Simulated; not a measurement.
Take GaAs in the zinc blende structure (space group F-43m, No. 216; a = 5.6656 Å) as the base.

Levels (PAW, earlier PAW set): r2SCAN (500 eV, no spin-orbit coupling); HSE06 (420 eV, without spin-orbit coupling).

Its gap is 0.97 eV with r2SCAN and 1.37 eV with HSE06.

The change: a hydrostatic pressure of 45 GPa.

With r2SCAN the gap becomes 1.03 eV. It is now indirect (Γ to X), while the base's gap is direct at Γ.

Problem. If the HSE06 correction stayed the same, what would the HSE06 gap be, and what does the HSE06 run give?

Solution. A rigid correction of +0.40 eV gives 1.43 eV. The HSE06 run gives 1.31 eV, so the correction itself changes by -0.12 eV. The two corrections belong to different conduction-band edges, Γ in the base and X under pressure.

Single points use the geometry relaxed with r2SCAN. The hybrid gap comes from the SCF mesh plus the semilocal run's edge points and a few special points and is an upper bound. Load acts through the strain it causes; cell and atoms are relaxed under it. Stability against distortions was not tested. Measured, GaAs leaves this structure (for a Cmcm phase) near 15 GPa (room temperature; as listed in arXiv:1906.07825).
